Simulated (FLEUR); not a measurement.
```
CELL_PARAMETERS angstrom
      0.00000     3.26514     3.26514
      3.26514     0.00000     3.26514
      3.26514     3.26514     0.00000
ATOMIC_POSITIONS crystal
  Sn 0.00000 0.00000 0.00000
  S  0.75000 0.75000 0.75000
```

Computed with PBEsol, all-electron FLAPW (FLEUR), scalar-relativistic valence with spin-orbit coupling in second variation (FLEUR).

The set-up and first iterations of a FLEUR log for SnS (F-43m, 2 atoms in the cell):

```
      Welcome to FLEUR        (www.flapw.de)
      MaX-Release 8.1          (www.max-centre.eu)

 ========== k-point set info ==========
 Selected k-point list: default-1
 k-point list type: mesh
 5 x 5 x 5
 Number of k points: 33

 ------------Calculation Setup---------------------------
           1           3          11          33
 Number of basis functions:          601
 Iteration:     1   Distance:       6.33999671 me/bohr^3
 Iteration:     2   Distance:       5.51228568 me/bohr^3
 Iteration:     3   Distance:       2.41434301 me/bohr^3
 Iteration:     4   Distance:       2.30562955 me/bohr^3
 Iteration:     5   Distance:       0.57108300 me/bohr^3
```

The input asks for a density distance below 0.00001 me/bohr^3, a very tight threshold, within at most 80 iterations.

**Question.** How does the run end?

**Answer.** The run stopped at its limit of 80 iterations without meeting the threshold. The density distance no longer falls steadily but fluctuates around 0.0001 me/bohr^3. The total energy had by then settled to within 0.01 eV, so the run misses its strict density criterion rather than diverging. "Run finished successfully" only means that the program ended normally. The log goes on:

```
   [... 71 lines left out ...]
 Iteration:    77   Distance:       0.00015508 me/bohr^3
 Iteration:    78   Distance:       0.00012449 me/bohr^3
 Iteration:    79   Distance:       0.00007906 me/bohr^3
 Iteration:    80   Distance:       0.00013068 me/bohr^3
 Run finished successfully
 Stop message:
   all done

[file out, last iteration]
             iter=     80
[...]
          total density-effective poten   -1.0860434607E+04
          total charge density-energy d   -1.8749295263E+02
 Updated energy parameters for spin:           1
[...]
 fermi energy and band-weighting factors:
   [... 8 lines left out ...]

[...]
FERMIE:
          first approx. to ef    (T=0)  :   0.119573 htr   (energy of the highest occ. eigenvalue)
          number of occ. states  (T=0)  :        924
          first approx. to seigv (T=0)  : -69.267416 htr
          sum of weights of occ. states :  28.000000
          sum of semicore charge        :   0.000000 e
          fermi energy=   0.12774 har   work function=  -3.47607 ev
          number of valence electrons=  56.00000
     band-weighting factor for spin=    1
     k-point=    1
     k-point=    2
     k-point=    3
     k-point=    4
     k-point=    5
     k-point=    6
   [... lines left out ...]
          total moment                 =     0.00000
 Direct bandgap for spin            1 :    2.9338404598916512E-002  Htr
 ---->    free energy=                     -6574.9280433512 htr
   [... lines left out ...]
                       FX_TOT= 0.000000 FY_TOT= 0.000000 FZ_TOT= 0.000000
 TOTAL FORCE FOR ATOM TYPE=  2  X= -3.085   Y= -3.085   Z= -3.085
                       FX_TOT= 0.000000 FY_TOT= 0.000000 FZ_TOT= 0.000000
No new postions, force convergence required= 0.00001; max force distance= 0.00000
---->    distance of charge densities for spin  1                 it=   80:     0.000131 me/bohr**3
GENERALIZED ANDERSON MIXING: alpha=   0.05000 History-length=9
     ******* it= 80  is completed********
```

The starting cell comes from a database of computed structures (which also holds hypothetical and non-ambient phases and stackings), without a prior relaxation at this level. Values depend on the basis (sphere radii, cutoffs, local orbitals), which need not be converged.

The run was DFT, PBEsol, all-electron FLAPW (FLEUR), scalar-relativistic valence with spin-orbit coupling in second variation. Main settings of its input:

Kmax: 4 1/bohr
GmaxXC: 20 1/bohr
xcFunctional: PBEs
jspins: 1
l_soc: T
mode: gauss
fermiSmearingEnergy: 0.00367493 Htr
mesh (inpgen div1-3): 5 5 5
inpgen gamma flag: false
Gmax: 20 1/bohr
numbands: 0
maxIterBroyd: 15
